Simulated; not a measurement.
Starting structure for a constructed model of the (111) surface of fcc Ag, (√3x√3)R30° layer of O, one a cell, in the other hollow (bottom of the slab: a bare face, its two planes held).

```xyz
19
Lattice="4.4001 2.5404 0.0000 -4.4001 2.5404 0.0000 0.0000 0.0000 29.5000" Properties=species:S:1:pos:R:3 pbc="T T T"
Ag    -2.9334     1.6936     8.0369
Ag     0.0000     1.6936     8.0369
Ag     2.9334     1.6936     8.0369
Ag    -1.4667     0.8468    10.4320
Ag     1.4667     0.8468    10.4320
Ag     0.0000     3.3872    10.4320
Ag     0.0000     0.0000    12.8271
Ag    -1.4667     2.5404    12.8271
Ag     1.4667     2.5404    12.8271
Ag    -2.9334     1.6936    15.2222
Ag     0.0000     1.6936    15.2222
Ag     2.9334     1.6936    15.2222
Ag    -1.4667     0.8468    17.6173
Ag     1.4667     0.8468    17.6173
Ag     0.0000     3.3872    17.6173
Ag     0.0000     0.0000    20.0124
Ag    -1.4667     2.5404    20.0124
Ag     1.4667     2.5404    20.0124
O     -1.4667     0.8468    21.4631
```

Computed with PBE (plane waves to 420 eV, PAW).

Set-up: 19 atoms, 13.4 Å thick at the start; mesh 9x9x1; 0.1 eV smearing; dipole correction on; 6 atoms held, the rest relaxed; symmetry of the start imposed; no spin, no spin-orbit, no U. Held atoms (counted from 1): 1, 2, 3, 4, 5, 6.

Which atoms move most when this structure relaxes, how far, and what energy is gained?

the energy falls by 0.11 eV. In PBE it lies 0.04 eV a 1x1 cell over the lowest computed structure of the same composition ((√3x√3)R30° layer of O, one a cell, on the site that continues the host's stacking). Moves over a fifth of the largest (Å, atoms counted from 1):

```
atom     Δx     Δy     Δz
----  -----  -----  -----
O19    0.00   0.00  -0.22
Ag16   0.03  -0.02  -0.03
Ag17   0.00   0.04  -0.03
Ag18  -0.03  -0.02  -0.03
```

Path of the relaxation:

| step | E − E_final (eV) | largest force component (eV/Å) |
|---|---|---|
| 1 | 0.108 | 1.208 |
| 2 | 0.012 | 0.360 |
| 3 | 0.000 | 0.036 |
| 4 | 0.000 | 0.003 |
